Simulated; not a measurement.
The starting structures come from a database of crystals and need not be the phases stable at ambient conditions.

 Where the default PAW files enter, the runs use the earlier of the program's two default sets.

**Evanescent states of Sr(AsO3)2 (P-31m, not sure to be the ambient phase, 9 atoms a cell, 12.5 Å³ an atom) along the normal of (100)**

Method: r2SCAN (plane waves, PAW).

No gap correction and no spin-orbit coupling; mid-gap values are interpolated between computed energies.

Energies count from the valence-band top; κ is the least over a 6×6 mesh across the current.

```csv
E (eV),κ (1/Å),where
0.10,0.204,off Γ
0.32,0.257,off Γ
0.53,0.279,Γ
0.73,0.294,Γ
0.94,0.306,Γ
1.16,…,Γ
1.36,…,Γ
1.57,…,Γ
1.78,…,Γ
2.00,…,Γ
2.21,…,Γ
2.42,…,Γ
2.62,…,Γ
2.83,…,Γ
3.04,…,Γ
3.25,…,Γ
3.46,0.266,Γ
3.67,0.241,Γ
3.88,0.208,Γ
4.09,0.161,Γ
4.30,0.076,Γ
```

Question: What belongs in the gaps?

Answer: 
- 1.16, κ (1/Å): 0.315
- 1.36, κ (1/Å): 0.322
- 1.57, κ (1/Å): 0.327
- 1.78, κ (1/Å): 0.330
- 2.00, κ (1/Å): 0.331
- 2.21, κ (1/Å): 0.329
- 2.42, κ (1/Å): 0.326
- 2.62, κ (1/Å): 0.320
- 2.83, κ (1/Å): 0.311
- 3.04, κ (1/Å): 0.300
- 3.25, κ (1/Å): 0.285
